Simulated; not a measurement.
System: Ca₂ZnN₂ (I4/mmm, No. 139). Method: PBE (PAW).

Settings: plane-wave cutoff 500 eV, 16×16×16 k mesh, Fermi–Dirac smearing 0.05 eV, scalar-relativistic PAW data made under PBE.

Cell (relaxed at this level):

Ca$_{2}$ZnN$_{2}$ is modelled in the tetragonal space group I4/mmm (No. 139), Pearson symbol tI10. Conventional cell: a = b = 3.595 Å, c = 12.586 Å, α = β = γ = 90.00°. Ca on 4e sees 1 N at 2.398 Å and 4 N at 2.551 Å (square pyramidal). Zn on 2a is surrounded by 2 N at 1.839 Å (linear). N on 4e is surrounded by 1 Zn at 1.839 Å and 1 Ca at 2.398 Å and 4 Ca at 2.551 Å (octahedral). (Neighbours: up to the widest gap in distance over summed covalent radii, below 1.35, at either atom; cation-cation and far metal-metal contacts left out.)
(The calculation used a cell of 5 atoms; values per cell refer to that cell.)

Task: Predict the band gap.

Result: 
band gap: 0.77 eV (on the SCF k mesh)

Measured, for comparison: band gap 1.6 eV (temperature not stated, no zero-point or thermal correction; as tabulated in Kumar and Gautam (2023), arXiv:2209.12458). Computed (rounded) less measured: band gap -0.83 eV.

Computed values are for the static lattice.

Computing time: about 4 core-minutes (a rough figure).
